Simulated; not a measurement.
Step 1 of the relaxation of Ta on the Ti site in rock-salt TiC, charge 0: positions (Å) and forces (eV/Å). These are PBE, PAW (plane waves to 420 eV) values and carry that method's errors. 4×4×4 shifted k-points, no spin polarisation. The relaxation began from host sites. No random moves were made, so the site's symmetry is held.

```
64
Lattice="8.6661 0.0000 0.0000 0.0000 8.6661 0.0000 0.0000 0.0000 8.6661" Properties=species:S:1:pos:R:3:forces:R:3 pbc="T T T"
Ta     0.0000     0.0000     0.0000    0.0000    0.0000    0.0000
Ti     0.0000     2.1665     2.1665    0.0000    0.2032    0.2032
Ti     2.1665     0.0000     2.1665    0.2032    0.0000    0.2032
Ti     2.1665     2.1665     0.0000    0.2032    0.2032    0.0000
C      0.0000     0.0000     2.1665    0.0000    0.0000    0.3094
C      0.0000     2.1665     0.0000    0.0000    0.3094    0.0000
C      2.1665     0.0000     0.0000    0.3094    0.0000    0.0000
C      2.1665     2.1665     2.1665   -0.0143   -0.0143   -0.0143
Ti     0.0000     0.0000     4.3330    0.0000    0.0000    0.0000
Ti     0.0000     2.1665     6.4995    0.0000    0.2032   -0.2032
Ti     2.1665     0.0000     6.4995    0.2032    0.0000   -0.2032
Ti     2.1665     2.1665     4.3330    0.0065    0.0065    0.0000
C      0.0000     0.0000     6.4995    0.0000    0.0000   -0.3094
C      0.0000     2.1665     4.3330    0.0000   -0.0329    0.0000
C      2.1665     0.0000     4.3330   -0.0329    0.0000    0.0000
C      2.1665     2.1665     6.4995   -0.0143   -0.0143    0.0143
Ti     0.0000     4.3330     0.0000    0.0000    0.0000    0.0000
Ti     0.0000     6.4995     2.1665    0.0000   -0.2032    0.2032
Ti     2.1665     4.3330     2.1665    0.0065    0.0000    0.0065
Ti     2.1665     6.4995     0.0000    0.2032   -0.2032    0.0000
C      0.0000     4.3330     2.1665    0.0000    0.0000   -0.0329
C      0.0000     6.4995     0.0000    0.0000   -0.3094    0.0000
C      2.1665     4.3330     0.0000   -0.0329    0.0000    0.0000
C      2.1665     6.4995     2.1665   -0.0143    0.0143   -0.0143
Ti     0.0000     4.3330     4.3330    0.0000    0.0000    0.0000
Ti     0.0000     6.4995     6.4995    0.0000   -0.2032   -0.2032
Ti     2.1665     4.3330     6.4995    0.0065    0.0000   -0.0065
Ti     2.1665     6.4995     4.3330    0.0065   -0.0065    0.0000
C      0.0000     4.3330     6.4995    0.0000    0.0000    0.0329
C      0.0000     6.4995     4.3330    0.0000    0.0329    0.0000
C      2.1665     4.3330     4.3330   -0.0126    0.0000    0.0000
C      2.1665     6.4995     6.4995   -0.0143    0.0143    0.0143
Ti     4.3330     0.0000     0.0000    0.0000    0.0000    0.0000
Ti     4.3330     2.1665     2.1665    0.0000    0.0065    0.0065
Ti     6.4995     0.0000     2.1665   -0.2032    0.0000    0.2032
Ti     6.4995     2.1665     0.0000   -0.2032    0.2032    0.0000
C      4.3330     0.0000     2.1665    0.0000    0.0000   -0.0329
C      4.3330     2.1665     0.0000    0.0000   -0.0329    0.0000
C      6.4995     0.0000     0.0000   -0.3094    0.0000    0.0000
C      6.4995     2.1665     2.1665    0.0143   -0.0143   -0.0143
Ti     4.3330     0.0000     4.3330    0.0000    0.0000    0.0000
Ti     4.3330     2.1665     6.4995    0.0000    0.0065   -0.0065
Ti     6.4995     0.0000     6.4995   -0.2032    0.0000   -0.2032
Ti     6.4995     2.1665     4.3330   -0.0065    0.0065    0.0000
C      4.3330     0.0000     6.4995    0.0000    0.0000    0.0329
C      4.3330     2.1665     4.3330    0.0000   -0.0126    0.0000
C      6.4995     0.0000     4.3330    0.0329    0.0000    0.0000
C      6.4995     2.1665     6.4995    0.0143   -0.0143    0.0143
Ti     4.3330     4.3330     0.0000    0.0000    0.0000    0.0000
Ti     4.3330     6.4995     2.1665    0.0000   -0.0065    0.0065
Ti     6.4995     4.3330     2.1665   -0.0065    0.0000    0.0065
Ti     6.4995     6.4995     0.0000   -0.2032   -0.2032    0.0000
C      4.3330     4.3330     2.1665    0.0000    0.0000   -0.0126
C      4.3330     6.4995     0.0000    0.0000    0.0329    0.0000
C      6.4995     4.3330     0.0000    0.0329    0.0000    0.0000
C      6.4995     6.4995     2.1665    0.0143    0.0143   -0.0143
Ti     4.3330     4.3330     4.3330    0.0000    0.0000    0.0000
Ti     4.3330     6.4995     6.4995    0.0000   -0.0065   -0.0065
Ti     6.4995     4.3330     6.4995   -0.0065    0.0000   -0.0065
Ti     6.4995     6.4995     4.3330   -0.0065   -0.0065    0.0000
C      4.3330     4.3330     6.4995    0.0000    0.0000    0.0126
C      4.3330     6.4995     4.3330    0.0000    0.0126    0.0000
C      6.4995     4.3330     4.3330    0.0126    0.0000    0.0000
C      6.4995     6.4995     6.4995    0.0143    0.0143    0.0143
```

The cell's energy here lies 0.039 eV above the relaxed end, reached after 3 steps.
